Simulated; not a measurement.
Cell of fcc Ni, ferromagnetic (0 0 1) on wurtzite ZnO (1 1 0) (film strained to the substrate, faces as cut; started ferromagnetic), relaxed at this level with a, b, gamma of the cell held:

```
CELL_PARAMETERS angstrom
      5.68029    -0.00010    -0.04774
      0.00069     5.29240     0.13387
      1.19471    -1.56209    24.29519
ATOMIC_POSITIONS crystal
  Zn 0.91067 0.53313 0.03818
  Zn 0.53579 0.04342 0.04458
  O  0.86289 0.91058 0.04233
  O  0.57086 0.41708 0.04538
  Zn 0.37411 0.55707 0.10748
  Zn 0.03114 0.05547 0.10588
  O  0.36057 0.93344 0.10994
  O  0.04383 0.43227 0.10755
  Zn 0.85873 0.56849 0.17404
  Zn 0.52314 0.06948 0.17652
  O  0.85579 0.94716 0.17432
  O  0.52612 0.44724 0.17551
  Zn 0.34611 0.57987 0.24249
  Zn 0.01151 0.08006 0.24154
  O  0.34445 0.95923 0.24366
  O  0.01316 0.45890 0.24158
  Zn 0.83451 0.59185 0.30872
  Zn 0.50003 0.09220 0.31092
  O  0.83353 0.97097 0.30932
  O  0.50122 0.47084 0.31000
  Zn 0.32283 0.60442 0.37699
  Zn 0.99048 0.10546 0.37581
  O  0.32276 0.98410 0.37933
  O  0.99126 0.48279 0.37581
  Zn 0.81521 0.61449 0.44378
  Zn 0.47708 0.11578 0.44685
  O  0.80861 0.99149 0.44301
  O  0.48398 0.49468 0.44380
  Zn 0.32680 0.60821 0.51346
  Zn 0.96056 0.11926 0.50877
  O  0.30183 0.02623 0.51794
  O  0.99229 0.49552 0.50515
  Ni 0.04675 0.19048 0.66368
  Ni 0.64577 0.38447 0.66446
  Ni 0.85630 0.77842 0.66473
  Ni 0.44209 0.98703 0.66531
  Ni 0.24857 0.57821 0.66232
  Ni 0.15733 0.87635 0.59174
  Ni 0.75881 0.06631 0.59748
  Ni 0.94303 0.47713 0.58527
  Ni 0.55993 0.67468 0.59595
  Ni 0.38128 0.26305 0.58466
  Ni 0.02106 0.21130 0.81161
  Ni 0.62238 0.41012 0.81149
  Ni 0.82180 0.81043 0.81143
  Ni 0.42350 0.00968 0.81187
  Ni 0.22193 0.61143 0.81141
  Ni 0.13558 0.89742 0.73786
  Ni 0.73461 0.09703 0.73750
  Ni 0.93584 0.49705 0.73816
  Ni 0.53508 0.69681 0.73778
  Ni 0.33343 0.29854 0.73830
  Ni 0.00477 0.23900 0.95552
  Ni 0.58182 0.43099 0.96519
  Ni 0.79899 0.84699 0.96235
  Ni 0.39151 0.03135 0.95177
  Ni 0.19737 0.63779 0.95526
  Ni 0.10599 0.92262 0.88399
  Ni 0.70955 0.12607 0.88609
  Ni 0.90539 0.52611 0.88652
  Ni 0.51757 0.71808 0.88613
  Ni 0.30991 0.32687 0.88430
```
Starting moments (μB, in the order of the record's atoms Zn Zn O O Zn Zn O O Zn Zn O O Zn Zn O O Zn Zn O O Zn Zn O O Zn Zn O O Zn Zn O O Ni Ni Ni Ni Ni Ni Ni Ni Ni Ni Ni Ni Ni Ni Ni Ni Ni Ni Ni Ni Ni Ni Ni Ni Ni Ni Ni Ni): 0.0 0.0 0.0 0.0 0.0 0.0 0.0 0.0 0.0 0.0 0.0 0.0 0.0 0.0 0.0 0.0 0.0 0.0 0.0 0.0 0.0 0.0 0.0 0.0 0.0 0.0 0.0 0.0 0.0 0.0 0.0 0.0 0.7 0.7 0.7 0.7 0.7 0.7 0.7 0.7 0.7 0.7 0.7 0.7 0.7 0.7 0.7 0.7 0.7 0.7 0.7 0.7 0.7 0.7 0.7 0.7 0.7 0.7 0.7 0.7.

Level of theory: PBE (plane waves to 420 eV, PAW). Spin–orbit coupling is left out. Its k-point mesh 5×5×1, Fermi–Dirac width 0.05 eV.

Q: Give the plane-averaged electrostatic potential energy of an electron along the normal (the smooth PAW potential), about its mean over the cell.

A: 
| z (Å) | V (eV) |
|---|---|
| 0.000 | 7.55 |
| 0.270 | 7.23 |
| 0.541 | 4.21 |
| 0.811 | 0.78 |
| 1.082 | -0.46 |
| 1.352 | 1.27 |
| 1.622 | 4.54 |
| 1.893 | 5.66 |
| 2.163 | 2.96 |
| 2.434 | 0.00 |
| 2.704 | -0.60 |
| 2.974 | 1.70 |
| 3.245 | 5.27 |
| 3.515 | 6.34 |
| 3.786 | 3.34 |
| 4.056 | 0.18 |
| 4.326 | -0.65 |
| 4.597 | 1.47 |
| 4.867 | 4.96 |
| 5.138 | 6.10 |
| 5.408 | 3.42 |
| 5.678 | 0.24 |
| 5.949 | -0.71 |
| 6.219 | 1.31 |
| 6.490 | 4.85 |
| 6.760 | 6.33 |
| 7.030 | 3.70 |
| 7.301 | 0.40 |
| 7.571 | -0.79 |
| 7.842 | 1.04 |
| 8.112 | 4.50 |
| 8.382 | 6.09 |
| 8.653 | 3.81 |
| 8.923 | 0.52 |
| 9.194 | -0.78 |
| 9.464 | 0.93 |
| 9.734 | 4.40 |
| 10.005 | 6.45 |
| 10.275 | 4.07 |
| 10.546 | 0.63 |
| 10.816 | -0.89 |
| 11.086 | 0.60 |
| 11.357 | 3.90 |
| 11.627 | 5.66 |
| 11.898 | 3.86 |
| 12.303 | -0.09 |
| 12.574 | 0.01 |
| 12.844 | 2.64 |
| 13.114 | 5.81 |
| 13.385 | 6.91 |
| 13.655 | 3.44 |
| 13.926 | -3.29 |
| 14.196 | -9.07 |
| 14.466 | -10.14 |
| 14.737 | -5.96 |
| 15.007 | 0.57 |
| 15.278 | 4.08 |
| 15.548 | 0.37 |
| 15.818 | -6.74 |
| 16.089 | -10.95 |
| 16.359 | -9.60 |
| 16.630 | -3.42 |
| 16.900 | 3.21 |
| 17.170 | 3.98 |
| 17.441 | -2.04 |
| 17.711 | -8.76 |
| 17.982 | -11.13 |
| 18.252 | -7.81 |
| 18.522 | -0.76 |
| 18.793 | 4.45 |
| 19.063 | 2.23 |
| 19.334 | -4.81 |
| 19.604 | -10.30 |
| 19.874 | -10.54 |
| 20.145 | -5.39 |
| 20.415 | 1.76 |
| 20.686 | 4.62 |
| 20.956 | -0.06 |
| 21.226 | -7.22 |
| 21.497 | -11.06 |
| 21.767 | -9.29 |
| 22.038 | -2.92 |
| 22.308 | 3.22 |
| 22.578 | 2.69 |
| 22.849 | -3.30 |
| 23.119 | -9.02 |
| 23.390 | -10.25 |
| 23.660 | -6.04 |
| 23.931 | 1.05 |
| 24.201 | 6.36 |
